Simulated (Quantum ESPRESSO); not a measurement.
The steps of a band-structure calculation for BeO (P6_3mc, 12 atoms in the cell) with Quantum ESPRESSO.

Method: PBE, GBRV 1.5 ultrasoft (PBE) pseudopotentials (plane waves; Quantum ESPRESSO).

Step 1 (scf):

```fortran
&control
 calculation = 'scf',
 prefix = 'BeO',
 outdir = './tmp/',
 pseudo_dir = './',
 verbosity = 'high',
 tprnfor = .true.,
 tstress = .true.,
/
&system
 ibrav = 0,
 nat = 12,
 ntyp = 2,
 ecutwfc = 40,
 ecutrho = 200,
 occupations = 'smearing',
 smearing = 'marzari-vanderbilt',
 degauss = 0.0036749,
/
&electrons
 conv_thr = 1.0d-9,
/
ATOMIC_SPECIES
Be     9.0122  be_pbe_v1.4.uspp.F.UPF
O     15.9990  o_pbe_v1.2.uspp.F.UPF
ATOMIC_POSITIONS angstrom
Be    0.000000000    0.000000000    0.000000000
Be    0.000000000    0.000000000    6.829862500
Be    1.391873071    0.803598292   11.381965856
Be    0.000000000    1.607196585    4.552103356
Be    1.391873071    0.803598292    2.274344212
Be    0.000000000    1.607196585    9.104206712
O     0.000000000    0.000000000   11.946795485
O     0.000000000    0.000000000    5.116932985
O     1.391873071    0.803598292    9.669036341
O     0.000000000    1.607196585    2.839173841
O     1.391873071    0.803598292    0.566878587
O     0.000000000    1.607196585    7.396741087
K_POINTS automatic
4 4 1  0 0 0
CELL_PARAMETERS angstrom
   2.783746142     0.000000000     0.000000000
  -1.391873071     2.410794877     0.000000000
   0.000000000     0.000000000    13.659725000
```

Step 2 (bands):

```fortran
&control
 calculation = 'bands',
 prefix = 'BeO',
 outdir = './tmp/',
 pseudo_dir = './',
 verbosity = 'high',
/
&system
 ibrav = 0,
 nat = 12,
 ntyp = 2,
 ecutwfc = 40,
 ecutrho = 200,
 occupations = 'smearing',
 smearing = 'marzari-vanderbilt',
 degauss = 0.0036749,
 nbnd = 42,
/
&electrons
 conv_thr = 1.0d-9,
 startingwfc = 'random',
 diago_thr_init = 1.0d-6,
 diagonalization = 'cg',
/
ATOMIC_SPECIES
Be     9.0122  be_pbe_v1.4.uspp.F.UPF
O     15.9990  o_pbe_v1.2.uspp.F.UPF
ATOMIC_POSITIONS angstrom
Be    0.000000000    0.000000000    0.000000000
Be    0.000000000    0.000000000    6.829862500
Be    1.391873071    0.803598292   11.381965856
Be    0.000000000    1.607196585    4.552103356
Be    1.391873071    0.803598292    2.274344212
Be    0.000000000    1.607196585    9.104206712
O     0.000000000    0.000000000   11.946795485
O     0.000000000    0.000000000    5.116932985
O     1.391873071    0.803598292    9.669036341
O     0.000000000    1.607196585    2.839173841
O     1.391873071    0.803598292    0.566878587
O     0.000000000    1.607196585    7.396741087
K_POINTS crystal_b
12
  0.00000000   0.00000000   0.00000000  13  ! G
  0.50000000   0.00000000   0.00000000   8  ! M
  0.33333333   0.33333333   0.00000000  15  ! K
  0.00000000   0.00000000   0.00000000   2  ! G
  0.00000000   0.00000000   0.50000000  13  ! A
  0.50000000   0.00000000   0.50000000   8  ! L
  0.33333333   0.33333333   0.50000000  15  ! H
  0.00000000   0.00000000   0.50000000   1  ! A
  0.50000000   0.00000000   0.50000000   2  ! L
  0.50000000   0.00000000   0.00000000   1  ! M
  0.33333333   0.33333333   0.00000000   2  ! K
  0.33333333   0.33333333   0.50000000   1  ! H
CELL_PARAMETERS angstrom
   2.783746142     0.000000000     0.000000000
  -1.391873071     2.410794877     0.000000000
   0.000000000     0.000000000    13.659725000
```

Step 3 (bands.x):

```fortran
&bands
 prefix = 'BeO',
 outdir = './tmp/',
 filband = 'bands.dat',
 lsym = .false.,
/
```

Output of bands (abridged):

```
     Atomic positions and unit cell read from directory:
     ./tmp/BeO.save/

     Message from routine setup:
     using ibrav=0 with symmetry is DISCOURAGED, use correct ibrav instead
     G-vector sticks info
     --------------------
     sticks:   dense  smooth     PW     G-vecs:    dense   smooth      PW
     Sum         379     313     91                29547    21223    3713

     bravais-lattice index     =            0
   [... lines left out ...]
     unit-cell volume          =     618.6264 (a.u.)^3
   [... lines left out ...]

     Smooth grid:    21223 G-vectors     FFT dimensions: (  24,  24, 108)

     The potential is recalculated from file :
     ./tmp/BeO.save/charge-density

     Band Structure Calculation
     CG style diagonalization

     ethr =  1.00E-06,  avg # of iterations = 37.5

     End of band structure calculation

          k = 0.0000 0.0000 0.0000 (  2655 PWs)   bands (ev):

   -91.7066 -91.7065 -91.6651 -91.6650 -91.6516 -91.6515 -12.8891 -12.6015
   -12.5471 -11.8615 -11.8182 -11.3965  -0.4869   0.6951   0.7601   3.3759
     3.4187   4.3007   4.3007   4.4565   4.4565   4.5147   4.5147   4.8653
     4.8653   4.9008   4.9008   5.0948   5.0983   5.0983  11.6901  12.8563
    12.9630  14.7732  14.9429  15.9341  18.4507  18.7182  18.9675  18.9679
    19.0115  19.0957

          k = 0.0385 0.0222 0.0000 (  2647 PWs)   bands (ev):

   -91.7066 -91.7064 -91.6650 -91.6650 -91.6515 -91.6515 -12.8735 -12.5872
   -12.5328 -11.8506 -11.8072 -11.3879  -0.4659   0.7066   0.7720   3.3584
     3.4014   4.2311   4.2713   4.3931   4.4323   4.4512   4.4898   4.8139
     4.8494   4.8508   4.8863   5.0173   5.0837   5.0891  11.7615  12.8980
    13.0027  14.8061  14.9763  15.9963  18.2952  18.5645  18.9626  19.0020
    19.0276  19.0634

   [... 79 blocks of this kind left out ...]
```

Output of bands.x (abridged):

```
     Reading xml data from directory:

     ./tmp/BeO.save/

     G-vector sticks info
     --------------------
     sticks:   dense  smooth     PW     G-vecs:    dense   smooth      PW
     Sum         379     313     91                29547    21223    3713

     Reading collected, re-writing distributed wavefunctions
     high-symmetry point:  0.0000 0.0000 0.0000   x coordinate   0.0000
     high-symmetry point:  0.5000 0.2887 0.0000   x coordinate   0.5774
     high-symmetry point:  0.3333 0.5774 0.0000   x coordinate   0.9107
     high-symmetry point:  0.0000 0.0000 0.0000   x coordinate   1.5774
     high-symmetry point:  0.0000 0.0000 0.1019   x coordinate   1.6792
     high-symmetry point:  0.5000 0.2887 0.1019   x coordinate   2.2566
     high-symmetry point:  0.3333 0.5774 0.1019   x coordinate   2.5899
     high-symmetry point:  0.0000 0.0000 0.1019   x coordinate   3.2566
     high-symmetry point:  0.5000 0.2887 0.1019   x coordinate   3.2566
     high-symmetry point:  0.5000 0.2887 0.0000   x coordinate   3.3585
     high-symmetry point:  0.3333 0.5774 0.0000   x coordinate   3.3585
     high-symmetry point:  0.3333 0.5774 0.1019   x coordinate   3.4604

     Plottable bands (eV) written to file bands.dat.gnu
     Bands written to file bands.dat

   JOB DONE.
```

The gap along the path is 6.59 eV.

The starting cell was generated: these elements placed on a structure prototype, without a prior relaxation; it need not be a known phase or ordering of this composition. Its lattice was rescaled by a random factor within 2.5 % of one.
